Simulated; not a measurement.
**PBE against r2SCAN: ZnTe, biaxial strain +2.56 %, plane normal [001], relaxed out of plane**

Start from ZnTe in the zinc blende structure (space group F-43m, No. 216; a = 6.179 Å). Axes: x, y, z lie along the cube axes.

(Cell as relaxed with PBE.)

Levels (PAW): PBE (420 eV, no spin-orbit coupling); r2SCAN (500 eV, scalar-relativistic without spin-orbit coupling).

Each level relaxes its own structure.

```tsv
base	PBE	r2SCAN
volume per atom	29.49 Å³	28.56 Å³
lattice parameter a	6.179 Å	6.113 Å
band gap	1.08 eV	1.79 eV
```

The change: biaxial strain +2.56 %, plane normal [001], relaxed out of plane (Cartesian); in-plane vectors clamped, the third vector and the atoms free.

| quantity | PBE | r2SCAN |
|---|---|---|
| ratio −ε⊥/ε∥ | 1.07 | 1.10 |
| pressure (mean of the normal stresses, compression positive) | -0.96 GPa | -1.07 GPa |
| shift of the gap caused by the change | -0.23 eV | -0.24 eV |
| energy relative to the base (free energy F) | +6.9 meV/atom | +7.5 meV/atom |
| hole mass | 0.069 mₑ out of plane, 0.48 mₑ in plane (at Γ) | 0.11 mₑ out of plane, 0.45 mₑ in plane (at Γ) |

PBE's pressure lies 0.11 GPa above r2SCAN's; PBE's energy relative to the base lies 0.5 meV/atom below r2SCAN's. Neither level is exact; r2SCAN is the comparison here, not a measurement.

With Te present, leaving out spin-orbit coupling can change the band edges. Effective masses come from finite differences of ±0.01 Å⁻¹. No phonon test of stability was made.
